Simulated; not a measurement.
# HgS (zinc blende type) under epitaxial strain on (001)

In-plane vectors held, the normal and the atoms relaxed at PBE; strains carry about 0.1 % of mesh error. Materials are held in the type named, stable or not.

Values marked by level come from PBE (plane waves to 420 eV, PAW); PBE with spin-orbit coupling (plane waves to 420 eV, PAW); HSE06 (plane waves to 420 eV, PAW); HSE06 with spin-orbit coupling (plane waves to 420 eV, PAW). Geometries and values that name no level are of the first. Values not marked SOC have no spin–orbit coupling. HSE06 ran on meshes of its own (5×5×3, 4×4×3, 5×5×4); its edges and gaps are taken over the mesh and over extra points off it, mostly where PBE has its edges.

| in-plane lattice of | strain a1 (%) | strain a2 (%) | strain along the normal (%) | PBE gap (eV) | HSE06 gap (eV) | HSE06+SOC gap (eV) |
|---|---|---|---|---|---|---|
| BeTe | -5.47 | -5.47 | +7.70 | 0.00 | 0.19 | 0.18 |
| ZnSe | -4.32 | -4.32 | +6.12 | 0.00 | 0.23 | – |
| Ge | -3.76 | -3.76 | +5.35 | 0.00 | 0.24 | 0.22 |
| CdS | -1.10 | -1.10 | +1.59 | 0.00 | 0.30 | 0.28 |
| MgSe | +0.06 | +0.06 | ___ | 0.00 | 0.31 | 0.29 |
| CdSe | +3.42 | +3.42 | -5.16 | 0.03 | 0.13 | – |

Task: Fill in the missing entries.

Result: 
- MgSe, strain along the normal (%): -0.10
